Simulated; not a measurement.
## A self-consistent single point of Y₂C (P1, 3 atoms in the cell) with the unnamed code

Method: PBEsol, PAW files made with PBE (plane waves; the unnamed code).

Input as run:

Unnamed-code input:
```yaml
crystal:
  lattice:
    - [1.81013500, 1.04508200, 6.11692300]
    - [-1.81013500, 1.04508200, 6.11692300]
    - [0.00000000, -2.09016400, 6.11692300]
  atoms:
    - { symbol: Y, position_ang: [0.05926744, 0.08511984, 13.60328437] }
    - { symbol: Y, position_ang: [0.04466146, 0.04672875, 4.76973800] }
    - { symbol: C, position_ang: [-0.10392890, -0.13184650, -0.02225948] }
basis:
  ecutwfc: 420.0
kpoints:
  mp_grid:
    grid: [6, 6, 6]
hamiltonian:
  xc: pbesol
  pseudopotentials:
    paw: { folder: ./paw }
    kind: paw
scf:
  occupations:
    method: gaussian
    width: 0.272
output:
  forces: true
  eigenvalues: true
  stress: true
```

Output, abridged:

```
basis.fft_grid_basis auto: the FFT boxes are laid along the combinations [[1, 0, -1], [0, 1, -1], [0, 0, 1]] of the cell's own vectors, 3.620, 3.620 and 6.464 …
Pseudopotentials: kind: paw
Pseudopotential: Y, paw, valence charge 11
Pseudopotential: C, paw, valence charge 4
Crystal: 3 atoms, lattice volume = 69.430 Å³
Basis set: ecut = 420 eV, 1341 PW (Γ), FFT grids on a1−a3, a2−a3, a3, exchange–correlation on 50×50×90 points (8 copies of the dense FFT grid, shifted against one another)
Bands: 17, of which v1, the nominal top of the filled ones, is band 13 counted from 1 (12 counted from 0)
Symmetry: 1 space group operations
Space group: P1 (ITA 1), of the structure as read, at distance tolerance 4.1e-5 Å
k-points: 112 of 216 (time reversal used)
PAW frozen core: Y, regenerated for the run's functional, and the local potential with it
PAW frozen core: C, regenerated for the run's functional, and the local potential with it
Initial density: superposition of atomic densities (chi_scale 0.1, normalization cell, long waves kept (reshape's long-wave potential 0.08 eV rms))
Initial wavefunctions: pseudopotential atomic-orbital guess
Eigensolver: davidson
Functional: x = pbesol(κ = 0.804, μ = 0.12345679012345678), c = pbesol(β = 0.046)
SCF iter   1: F=—  HF=-7838.822019 eV  |F-HF|=—  |Δ(HF+E_count)|=         —  Δρ=5.38e-2  dr2=5.51e0  ethr=3.10e-3  ⟨swp⟩=4.6  Hψ=8185  notcnv=0
all-band conjugate gradients solve this SCF's bands
preconditioner: auto → Kerker (q_TF=auto, 2.316 Å⁻¹)
SCF iter   2: F=—  HF=-7837.910340 eV  |F-HF|=—  |Δ(HF+E_count)|=   9.12e-1  Δρ=2.17e-2  dr2=7.72e-1  ethr=3.10e-3  ⟨swp⟩=2.0  Hψ=3803  notcnv=0
SCF iter   3: F=—  HF=-7837.786879 eV  |F-HF|=—  |Δ(HF+E_count)|=   1.23e-1  Δρ=1.10e-2  dr2=1.96e-1  ethr=2.97e-3  ⟨swp⟩=1.0  Hψ=2496  notcnv=0
SCF iter   4: F=—  HF=-7837.747612 eV  |F-HF|=—  |Δ(HF+E_count)|=   3.93e-2  Δρ=1.46e-3  dr2=1.77e-3  ethr=7.55e-4  ⟨swp⟩=1.9  Hψ=2453  notcnv=0
SCF iter   5: F=—  HF=-7837.747733 eV  |F-HF|=—  |Δ(HF+E_count)|=   1.20e-4  Δρ=3.30e-4  dr2=7.68e-5  ethr=6.79e-6  ⟨swp⟩=2.3  Hψ=3355  notcnv=0
SCF iter   6: F=—  HF=-7837.747747 eV  |F-HF|=—  |Δ(HF+E_count)|=   1.44e-5  Δρ=6.30e-5  dr2=3.31e-6  ethr=2.95e-7  ⟨swp⟩=2.1  Hψ=3032  notcnv=0
SCF iter   7: F=—  HF=-7837.747747 eV  |F-HF|=—  |Δ(HF+E_count)|=   3.02e-7  Δρ=1.25e-5  dr2=1.67e-7  ethr=1.27e-8  ⟨swp⟩=2.3  Hψ=2439  notcnv=0
SCF iter   8: F=-7837.747747 eV  HF=-7837.747747 eV  |F-HF|=6.42e-9  |Δ(HF+E_count)|=   1.68e-8  Δρ=2.58e-6  dr2=1.01e-8  ethr=3.85e-10  ⟨swp⟩=5.2  Hψ=7721  notcnv=0
SCF 1 converged in 8 iterations: F = -7837.747747 eV  dr2 = 1.01e-8
SCF converged after 8 iterations
Free energy (F): -7837.747747 eV
Harris-Foulkes:  -7837.747747 eV  (|F-HF|=6.42e-9)
Internal energy: -7837.666057 eV  (E = F + TS)
E sigma→0 (E₀):  -7837.706902 eV
Entropy (-TS):   -0.081691 eV (-27.230 meV/atom)
Fermi energy:    9.470006 eV
--- Per-component energies (eV) ---
  E_band       = -216.780615
  E_kinetic    = 716.125673
  E_local      = -1403.467530  (includes V_loc(G=0)·N_el)
  E_nonlocal   = 79.337643
  E_hartree    = 472.270611
  E_xc         = -401.255293
  E_vxc        = -467.711058  (∫ρ·V_xc dr)
  E_paw        = -5622.761954  (= ΣΔE_a)
  E_vpaw       = -85.608099  (= ΣTr[D̂ρ^β])
  E_aug_tail   = 0.000060  (compensation charges beyond the density's cutoff)
  E_ewald      = -1678.233914
  E_core_change = 0.318647  (= ΣΔE_core)
  E_smearing   = -0.081691  (= −TS)
  E_closure    = 0.000000  (closes the sum)
  Σ components = -7837.747747   (vs F -7837.747747, Δ=0.00e0)
--- Forces (eV/Å), atoms counted from 1 ---
  atom   1  Y     -0.07996368    -0.51741601    -0.22103185
  atom   2  Y     -0.57074763    -0.34310592     0.02036085
  atom   3  C      0.65070890     0.86051687     0.20067876
  max |Σ_I F_I| component: 7.76e-6 eV/Å
--- Stress (GPa, compression-positive) ---
       -2.085631       0.205836       1.436457
        0.205836      -2.644684      -0.479011
        1.436457      -0.479011      -1.750426
  P = ⅓ Tr σ = -2.1602 GPa (-21.602 kbar)
  The stress holds the Pulay correction. Without it, at fixed plane waves, as pw.x and ABINIT print it: P = -2.2056 GPa
--- Band table (eV; the first three rows and the last of 112) ---
  k-point 0: bands = ["-32.5542", "-32.4255", "-12.9219", "-12.4375", "-12.3961", "-12.3125", "-12.3034", "-12.2750", "0.2628", "6.0326", "7.4533", "8.0740", "8.1685", "11.4123", "11.5048", "11.5177", "12.6297"]
  k-point 1: bands = ["-32.5414", "-32.4173", "-12.8788", "-12.5311", "-12.4594", "-12.4123", "-12.3194", "-12.2976", "0.4734", "6.5077", "6.8887", "8.1759", "8.5958", "10.6687", "11.5745", "11.8228", "11.9452"]
  k-point 2: bands = ["-32.5155", "-32.4009", "-12.8447", "-12.7328", "-12.5761", "-12.5179", "-12.3685", "-12.3431", "0.8062", "6.5703", "7.4944", "8.2002", "8.7028", "9.8230", "10.6968", "12.4571", "12.6926"]
  k-point 111: bands = ["-32.5501", "-32.4298", "-12.8166", "-12.4338", "-12.4280", "-12.3891", "-12.3116", "-12.2803", "0.3830", "5.4722", "8.1109", "8.1426", "8.7478", "10.3931", "11.5632", "11.7055", "12.6617"]
```

The run converged in 8 iterations.

The starting cell comes from a database of computed structures (which also holds hypothetical and non-ambient phases and stackings), without a prior relaxation at this level. Its atoms were displaced at random from the sites of space group no. 166. Forces in this geometry exceed 1 eV/Å. The unnamed code's pressure includes its estimate of the finite-basis (Pulay) stress.
